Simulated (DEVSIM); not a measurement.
Structure: abrupt GaP p-n junction, at 350 K.

```tsv
layer (left to right)	material	thickness (μm)	Nd (cm⁻³)	Na (cm⁻³)	τn (s)	τp (s)
1	GaP	8.40	-	8e16	5.1e-7	5.1e-7
2	GaP	0.450	1.1e15	-	5.1e-7	5.1e-7
```

Left contact: ohmic. Right contact: ohmic. Voltage is applied to the left contact. Recombination: SRH at mid-gap, radiative. Mobility is μmin + (μ − μmin)/(1 + (N/Nref)^α).

This is a model device: material constants are rounded textbook-type values typed into the input, and sizes, dopings and lifetimes were drawn at random. Values at 300 K; Nc and Nv go as T^1.5, mobilities as T to minus their exponent, the gap by Varshni's rule with the affinity fixed.

```csv
parameter,GaP
gap (eV),2.26
affinity (eV),3.8
permittivity,11.1
Nc (cm⁻³),1.8e19
Nv (cm⁻³),1.9e19
μn (cm²/Vs),250
μp (cm²/Vs),150
"μn,min",10
"μp,min",10
"Nref,n",4.4e18
"Nref,p",1e18
αn,0.8
αp,0.85
T exponent of μn,1.6
T exponent of μp,1.98
B (cm³/s),1e-13
Varshni α (eV/K),0.00058
Varshni β (K),372
```

Simulated with DEVSIM: 1D drift-diffusion, Boltzmann statistics, complete ionisation; no tunnelling, impact ionisation, image-force lowering or self-heating.

Question: Tabulate band edges, carrier densities and field at 2.05 V on the left contact.

Answer: Energies count from the Fermi level of the right contact; mesh points crowd at the junctions.

```tsv
x (μm)	Ec (eV)	Ev (eV)	n (cm⁻³)	p (cm⁻³)	field (V/cm)
0.000	0.017	-2.222	< 1e2	8.0e16	310
0.02399	0.018	-2.221	6.7e13	8.0e16	310
0.06799	0.019	-2.220	1.9e14	8.0e16	310
0.1595	0.022	-2.217	4.2e14	8.0e16	310
0.4244	0.030	-2.209	9.8e14	8.1e16	300
0.8345	0.043	-2.197	1.6e15	8.2e16	300
1.688	0.068	-2.171	2.3e15	8.2e16	290
4.156	0.139	-2.100	2.9e15	8.3e16	290
6.126	0.196	-2.043	3.0e15	8.3e16	290
7.271	0.229	-2.010	3.0e15	8.3e16	290
7.822	0.245	-1.994	3.0e15	8.3e16	290
8.178	0.255	-1.984	3.0e15	8.3e16	290
8.300	0.259	-1.980	3.0e15	8.3e16	270
8.360	0.259	-1.980	3.2e15	7.9e16	-680
8.398	0.244	-1.996	5.4e15	4.5e16	-11000
8.418	0.226	-2.013	9.8e15	2.4e16	-5300
8.453	0.217	-2.022	1.3e16	1.6e16	-690
8.522	0.220	-2.020	1.2e16	1.2e16	830
8.682	0.241	-1.999	6.5e15	6.2e15	1900
8.768	0.263	-1.976	3.2e15	3.6e15	3500
8.818	0.284	-1.955	1.7e15	1.8e15	4700
8.850	0.300	-1.940	1.1e15	< 1e2	5000
```
